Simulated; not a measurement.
## Habitual settings against a tight run: a (001) slab of ZrC (cut from a parent of space group no. 225; 12 atoms in the cell)

Self-consistent single point.

```yaml
crystal:
  lattice:
    - [3.38582, 0.00000, 0.00000]
    - [-3.38582, 3.38582, 0.00000]
    - [0.00000, 0.00000, 27.78210]
  atoms:
    - { symbol: C, position: [0.00000, 0.50000, 0.37277] }
    - { symbol: C, position: [0.00000, 0.00000, 0.28796] }
    - { symbol: C, position: [0.00000, 0.50000, 0.54241] }
    - { symbol: C, position: [0.00000, 0.00000, 0.45759] }
    - { symbol: C, position: [0.00000, 0.50000, 0.71205] }
    - { symbol: C, position: [0.00000, 0.00000, 0.62723] }
    - { symbol: Zr, position: [0.00000, 0.00000, 0.37277] }
    - { symbol: Zr, position: [0.00000, 0.50000, 0.28796] }
    - { symbol: Zr, position: [0.00000, 0.00000, 0.54241] }
    - { symbol: Zr, position: [0.00000, 0.50000, 0.45759] }
    - { symbol: Zr, position: [0.00000, 0.00000, 0.71205] }
    - { symbol: Zr, position: [0.00000, 0.50000, 0.62723] }
```

Method: PBE, PAW files (plane waves).

Base settings: basis.ecutwfc = 30.9 Ry; kpoints.mp_grid.grid = 9 9 1; hamiltonian.xc = pbe; hamiltonian.pseudopotentials = {kind: paw} (the program's default PAW files); scf.occupations.method = methfessel_paxton; scf.occupations.width = 0.0073 Ry; efield.axis = 3; efield.dipole_correction = true.

Tight run (finer mesh or higher cutoff; not a proven limit): basis.ecutwfc: 30.9 Ry → 43.4 Ry; kpoints.mp_grid.grid: 9 9 1 → 13 13 1; scf.convergence.dr2_threshold: default (1e-07 eV) → 1e-09 eV. It gave Fermi level (on the code's own zero) 5.41 eV; largest force (vector length) 1.395 eV/Å.

Quick runs, as changes from the base:
- A: the base itself
- B: basis.ecutwfc: 30.9 Ry → 15.4 Ry; kpoints.mp_grid.grid: 9 9 1 → 2 2 1; scf.occupations.width: 0.0073 Ry → 0.01 Ry; scf.convergence.dr2_threshold: default (1e-07 eV) → 0.001 eV
- C: basis.ecutwfc: 30.9 Ry → 21.7 Ry; kpoints.mp_grid.grid: 9 9 1 → 4 4 1
- D: basis.ecutwfc: 30.9 Ry → 18.4 Ry; kpoints.mp_grid.grid: 9 9 1 → 1 1 1; scf.convergence.dr2_threshold: default (1e-07 eV) → 0.001 eV
- E: basis.ecutwfc: 30.9 Ry → 24.6 Ry; kpoints.mp_grid.grid: 9 9 1 → 2 2 1; scf.convergence.dr2_threshold: default (1e-07 eV) → 0.0001 eV
- F: kpoints.mp_grid.grid: 9 9 1 → 4 4 1; scf.convergence.dr2_threshold: default (1e-07 eV) → 0.0001 eV

Energies are extrapolated to zero smearing width, which holds to low order in the width alone.

The count of work is k-points × plane waves × bands × iterations; it is no time. 

The starting cell comes from a database of computed structures (which also holds hypothetical and non-ambient phases and stackings), without a prior relaxation at this level. The slab is cut from that crystal, and its faces are unrelaxed. Its lattice was rescaled in the plane by a random factor within 2.5 % of one. Spin polarisation is off, though cut faces can carry moments; the slab shows no gap. In the base run, forces exceed 1 eV/Å.

| run | energy less tight (meV/atom) | largest miss in a force vector (eV/Å) | count of work / tight |
|---|---|---|---|
| A | 1.4 | 0.016 | 0.26 |
| B | 1113.2 | 1.002 | 0.0091 |
| C | 64.1 | 0.156 | 0.063 |
| D | 3611.3 | 4.231 | 0.0064 |
| E | 271.0 | 0.990 | 0.027 |
| F | 7.6 | 0.156 | 0.083 |

Among the runs at the tight run's level, the energy misses run from 1.4 to 3611.3 meV/atom.

Keys are those of the program.
